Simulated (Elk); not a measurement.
# Converging the basis cutoff: Er (P-3m1, 2 atoms in the cell)

```xyz
2
Lattice="1.7711 -3.0676 0.0000 1.7711 3.0676 0.0000 0.0000 0.0000 5.5621" Properties=species:S:1:pos:R:3 pbc="T T T"
Er     1.7711     1.0225     1.4405
Er     1.7711    -1.0225     4.1715
```
Moments meant for the start (each program seeds them in its own way; μB, in the order of the atoms Er Er): 3.0 3.0.

Level of theory: PBEsol, all-electron FP-LAPW, Elk's shipped species files, APW+lo basis with extra local orbitals (Elk 10.2.4).

Base settings: xctype = 22; spinpol = true; rgkmax = 7.5; swidth = 0.00367493 Ha; ngridk = 4 4 2; reducebf = 0.7; gmaxvr = 16 1/bohr; nxlo = 2; lorbcnd = true; lmaxi = 2.

The mesh stays at the base's, so the ladder's end is converged at best in this setting alone.

Only quantities that move along the ladder and can be compared are tabulated.

Core times come from one kind of shared machine, to one figure; runs under 30 s give none.

The starting cell has typed, rounded lattice constants, without a prior relaxation at this level. Its lattice was rescaled by up to half a per cent. One atom was moved a little off its site on purpose. The magnetic order is the one reached from the typed start; others were not searched systematically. With U or open f shells several self-consistent states can exist. The f electrons are in the valence without U or exact exchange, which can misplace them near the Fermi level. Spin-orbit terms, which matter for f shells, are left out. Values depend on the basis (sphere radii, cutoffs, local orbitals), which need not be converged. Without a gap this mesh is coarse (it stands for a supercell whose shortest vector is 11 Å).

| rgkmax | free energy less the last step's (meV/atom) | net moment (μB/atom) | core time / last (rough) |
|---|---|---|---|
| 4.44 | 4143.33 | 2.364 | 0.4 |
| 4.74 | 3265.70 | 2.376 | 0.5 |
| 5.03 | 2635.06 | 2.399 | 0.4 |
| 5.3 | 2162.85 | 2.413 | 0.5 |
| 5.56 | 1674.03 | 2.409 | 0.5 |
| 5.81 | 1283.25 | 2.368 | 0.7 |
| 6.27 | 776.57 | 2.340 | 0.8 |
| 7.12 | 272.29 | 2.307 | 0.5 |
| 7.5 | 168.88 | 2.301 | 0.7 |
| 8.22 | -37.40 | 2.325 | 0.6 |
| 9.19 | 10.30 | 2.289 | 1.0 |
| 9.92 | 0.00 | 2.287 | 1 |

Coarsest rgkmax that holds the net moment within 0.01 μB/atom of the last step, with all finer ones: 9.19; the step before is off by 0.038 μB/atom.

Coarsest rgkmax that holds the free energy within 5 meV/atom: not settled: the last two steps still differ by 10 meV/atom, over half the tolerance, so the ladder does not show it.
